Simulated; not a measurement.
The reference is PbF₂ in the fluorite structure (space group Fm-3m, No. 225; a = 6.001 Å). Axes: x, y, z lie along the cube axes.

(Cell as relaxed with PBE.)

Levels (PAW, earlier PAW set): PBE (420 eV, scalar-relativistic without spin-orbit coupling); r2SCAN (500 eV, scalar-relativistic without spin-orbit coupling).

Each level relaxes its own structure.

```
base                      PBE    r2SCAN
-------------------  --------  --------
volume per atom      18.01 Å³  17.31 Å³
lattice parameter a   6.001 Å   5.922 Å
band gap              4.43 eV   4.94 eV
```

Modification: a free-standing slab of 1 layer (3 atoms, 3 a layer) is cut normal to [111], with 15 Å of vacuum and the in-plane cell held at bulk.

```csv
quantity,PBE,r2SCAN
shift of the gap caused by the change,-0.85 eV,?
band gap,3.58 eV,?
gap character,"indirect, K → Γ",?
shortest interatomic distance,2.582 Å,?
smallest direct gap,4.32 eV,?
```

Q: Given the PBE results, estimate those of r2SCAN.

A: 
- shift of the gap caused by the change, r2SCAN: -0.97 eV
- band gap, r2SCAN: 3.97 eV
- gap character, r2SCAN: indirect, K → Γ
- shortest interatomic distance, r2SCAN: 2.544 Å
- smallest direct gap, r2SCAN: 4.81 eV

PBE's shift of the gap caused by the change lies 0.12 eV above r2SCAN's; PBE's band gap lies 0.39 eV below r2SCAN's; PBE's shortest interatomic distance lies 0.0374 Å above r2SCAN's (1.5 %); PBE's smallest direct gap lies 0.49 eV below r2SCAN's; the two agree on the gap character. Neither level is exact; r2SCAN is the comparison here, not a measurement.

Spin-orbit coupling, missing from the scalar runs, can matter with Pb. Whether these cells are dynamically stable was not tested. Labels are those of the standard path for the cell's own space group.
